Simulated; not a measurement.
The 1x1 (0001) surface of hcp Ti

The numbers are results of PBE (plane waves to 420 eV, PAW), not measurements.

Model: 4-atom slab, 6.8 Å thick at the start (thin: gaps and levels are the slab's own), 12x12x1 mesh, Fermi-Dirac 0.1 eV, dipole correction, 2 atoms held, the rest relaxed; start symmetry kept, larger cells not searched; no spin, no spin-orbit, no U.

- work function of the top face: 4.39 eV
- energy released by relaxation: 0.000 eV
- cost: about 17 core-seconds (a rough figure)
